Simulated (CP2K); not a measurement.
Band structure of SnS2 (P-3m1, 3 atoms in the cell).

```xyz
3
Lattice="3.6861 0.0000 0.0000 -1.8430 3.1922 0.0000 0.0000 0.0000 6.2488" Properties=species:S:1:pos:R:3 pbc="T T T"
Sn     0.0000     0.0000     0.0000
S      0.0000     2.1282     1.4663
S      1.8430     1.0641     4.7825
```

Method of the run: PBE, GPW, DZVP-MOLOPT-SR-GTH basis, GTH-PBE potentials (GTH_POTENTIALS) (CP2K).

Settings: CUTOFF = 400 Ry; REL_CUTOFF = 60 Ry; SMEAR/METHOD = FERMI_DIRAC; ELECTRONIC_TEMPERATURE = 580.23 K; KPOINTS/SCHEME = MONKHORST-PACK 7 7 4; GAMMA_CENTERED = T; XC_FUNCTIONAL = PBE; Sn/BASIS_SET = DZVP-MOLOPT-SR-GTH; Sn/POTENTIAL = GTH-PBE-q4; S/BASIS_SET = DZVP-MOLOPT-SR-GTH; S/POTENTIAL = GTH-PBE-q6; METHOD = GPW; EPS_DEFAULT = 1e-10; EXTRAPOLATION = USE_GUESS.

The starting cell comes from a database of computed structures (which also holds hypothetical and non-ambient phases and stackings), without a prior relaxation at this level. Its lattice was rescaled by a random factor within 2.5 % of one. Values carry the incompleteness of an atom-centred basis.

Problem. Predict the gap along the standard path and the places of the band edges.

Solution. The gap along the path is 1.48 eV, from a point between K and Γ to a point between A|L and M|K; the smallest direct gap on it is 1.88 eV.

Levels in eV from the top of the valence band on the SCF mesh, bands 5 to 9:
```
point      5      6      7      8     9
-----  -----  -----  -----  -----  ----
Γ      -0.50  -0.28  -0.28  -0.01  1.91
M      -2.37  -2.28  -0.67  -0.28  1.66
K      -3.52  -3.10  -0.95  -0.95  2.40
A      -0.53  -0.53  -0.22  -0.22  2.83
L      -2.29  -1.72  -0.53  -0.45  1.51
H      -3.79  -3.29  -0.33  -0.33  2.95
```

Higher empty bands are left out: an atom-centred basis made for the valence describes them poorly.
